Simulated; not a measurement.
Base system: BP in the zinc blende structure (space group F-43m, No. 216; a = 4.520 Å). Axes: x, y, z lie along the cube axes.

One thing is altered: the cell is compressed by 5.10 % along z with no lateral relaxation; the atoms relax in the strained cell.

Levels (PAW, earlier PAW set): PBEsol (420 eV, no spin-orbit coupling); PBEsol+SOC (420 eV, noncollinear with spin-orbit coupling).

The geometry is relaxed with PBEsol.

| Quantity | Value |
|---|---|
| PBEsol lowest conduction level above the VBM at special points | M 0.38 eV; X 0.98 eV; S₀ 1.04 eV; S 1.04 eV |
| PBEsol electron mass | 1.2 mₑ along k, 0.22 mₑ across (off the special points) |
| PBEsol valence-band top at Γ | 0.00, -0.50, -0.50 eV |

How does going to PBEsol+SOC change the lowest conduction level above the VBM at special points, electron mass and valence-band top at Γ?

The lowest conduction level above the VBM at special points remains M 0.38 eV; X 0.98 eV; S₀ 1.04 eV; S 1.04 eV; the electron mass stays 1.2 mₑ along k, 0.22 mₑ across (off the special points); the valence-band top at Γ (three highest Kramers pairs, from the VBM) becomes 0.00, -0.48, -0.51 eV (PBEsol: 0.00, -0.50, -0.50 eV).

Single points use the geometry relaxed with PBEsol. Differences between runs with and without spin-orbit coupling are approximate. The levels and masses belong to the bands next to the band gap. Effective masses come from finite differences of ±0.01 Å⁻¹. Along k means along the line from Γ to the band edge. No phonon test of stability was made. Labels are those of the standard path for the cell's own space group.
